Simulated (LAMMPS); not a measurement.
Symmetric tilt boundaries about [1-10] in Fe (bcc) at 0 K, each the lowest of many starting structures.

Level of theory: classical force field (static), pair style eam/fs, file VFe_mm.eam.fs (LAMMPS).

```
rotation (°)      energy    Σ  excess volume     plane
------------  ----------  ---  -------------  --------
11.5          0.899 J/m²   99         0.06 Å  (1 1 14)
20.1           1.11 J/m²   33         0.16 Å     (118)
26.5           1.15 J/m²   19         0.23 Å     (116)
31.6           1.22 J/m²   27         0.25 Å     (115)
33.7           1.23 J/m²  107         0.27 Å  (3 3 14)
38.9           1.17 J/m²    9         0.32 Å     (114)
44             1.22 J/m²   57         0.31 Å     (227)
50.5           1.11 J/m²   11         0.28 Å     (113)
55.9           1.04 J/m²   41         0.23 Å     (338)
59            0.978 J/m²   33         0.18 Å     (225)
70.5          0.260 J/m²    3         0.01 Å     (112)
86.6           1.11 J/m²   17         0.21 Å     (223)
89.4           1.17 J/m²   99         0.24 Å  (7 7 10)
97.1           1.26 J/m²   57         0.30 Å     (445)
99.4           1.25 J/m²   43         0.31 Å     (556)
102            1.30 J/m²   81         0.32 Å     (778)
109            1.31 J/m²    3         0.36 Å     (111)
118            1.28 J/m²   67         0.31 Å     (776)
121            1.25 J/m²   33         0.28 Å     (554)
124            1.21 J/m²   41         0.24 Å     (443)
130            1.02 J/m²   11         0.22 Å     (332)
136            1.24 J/m²   57         0.21 Å     (774)
141            1.18 J/m²    9         0.09 Å     (221)
145            1.35 J/m²   89         0.17 Å     (994)
148            1.25 J/m²   27         0.11 Å     (552)
153            1.31 J/m²   19         0.23 Å     (331)
```

Caution (rows 141; 148): the lowest energy was reached by under three starts, so a lower structure may have been missed.
